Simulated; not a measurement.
**Convergence study of the plane-wave cutoff for InTe (Fm-3m, 2 atoms in the cell)**

```yaml
crystal:
  lattice:
    - [0.00000, 3.10423, 3.10423]
    - [3.10423, 0.00000, 3.10423]
    - [3.10423, 3.10423, 0.00000]
  atoms:
    - { symbol: In, position: [0.00000, 0.00000, 0.00000] }
    - { symbol: Te, position: [0.50000, 0.50000, 0.50000] }
```

Computed with LDA (PW92), default PAW files made with PBE (plane waves).

Base settings: basis.ecutwfc = 420 eV; kpoints.mp_grid.grid = 9 9 9; hamiltonian.xc = lda; hamiltonian.pseudopotentials = {kind: paw} (the program's default PAW files); scf.occupations.method = fermi_dirac; scf.occupations.width = 0.1 eV.

The second cell is the first with its lattice scaled by 0.98.

The mesh stays at the base's, so the ladder's end is converged at best in this setting alone.

The first pressure column holds the program's estimate of the finite-basis (Pulay) stress, which hides part of the cutoff error; the other is without it.

Only quantities that move along the ladder and can be compared are tabulated.

The count of work is k-points × plane waves × bands × iterations; it is no time. 

The starting cell comes from a database of computed structures (which also holds hypothetical and non-ambient phases and stackings), without a prior relaxation at this level. Its lattice was rescaled by up to half a per cent.

Steps (basis.ecutwfc): 145 eV; 170 eV; 190 eV; 210 eV; 230 eV; 250 eV; 295 eV; 335 eV; 380 eV; 420 eV; 460 eV; 505 eV; 565 eV; 630 eV; 735 eV; 840 eV; 1010 eV.

**Question.** What is the coarsest basis.ecutwfc that holds the free energy within 0.5 meV/atom of the last step, with all finer ones?

**Answer.** 565 eV, at 0.37 of the last step's count of work; the step before is off by 0.57 meV/atom.

**Question.** What is the coarsest basis.ecutwfc that holds the energy of the compressed cell less the first within 2 meV/atom of the last step, with all finer ones?

**Answer.** 295 eV, at 0.16 of the last step's count of work; the step before is off by 5.0 meV/atom.

**Question.** What is the coarsest basis.ecutwfc that holds the pressure without the Pulay estimate within 1 GPa of the last step, with all finer ones?

**Answer.** 335 eV, at 0.17 of the last step's count of work; the step before is off by 4.9 GPa.

```tsv
basis.ecutwfc	free energy less the last step's (meV/atom)	energy of the compressed cell less the first (meV/atom)	pressure (GPa)	pressure without the Pulay estimate (GPa)	count of work / last
145 eV	63611.49	81.50	-4.36	-1190.22	0.060
170 eV	25025.78	-208.23	-12.77	-585.41	0.072
190 eV	11641.44	-207.01	-2.87	-316.64	0.079
210 eV	5052.26	29.31	0.83	-160.46	0.096
230 eV	2144.73	-16.36	-2.11	-80.10	0.11
250 eV	860.28	-15.75	-2.24	-38.58	0.13
295 eV	80.12	-9.96	-2.29	-7.21	0.16
335 eV	7.13	-10.80	-2.33	-2.81	0.17
380 eV	2.15	-10.73	-2.32	-2.34	0.19
420 eV	1.43	-10.75	-2.32	-2.35	0.24
460 eV	0.80	-10.77	-2.32	-2.34	0.27
505 eV	0.57	-10.77	-2.32	-2.33	0.29
565 eV	0.40	-10.78	-2.32	-2.33	0.37
630 eV	0.17	-10.78	-2.32	-2.33	0.42
735 eV	0.08	-10.78	-2.32	-2.32	0.55
840 eV	0.03	-10.78	-2.32	-2.32	0.77
1010 eV	0.00	-10.78	-2.32	-2.32	1.0
```

The energy difference between the two cells stays within 1 meV/atom of the last step's from 295 eV on, the total only from 460 eV on: much of the error is common to both cells and cancels.

At the lowest cutoff the pressure without the Pulay estimate lies 1190 GPa under the last step's, the usual sign of Pulay stress in an incomplete plane-wave basis.

Keys are those of the program.
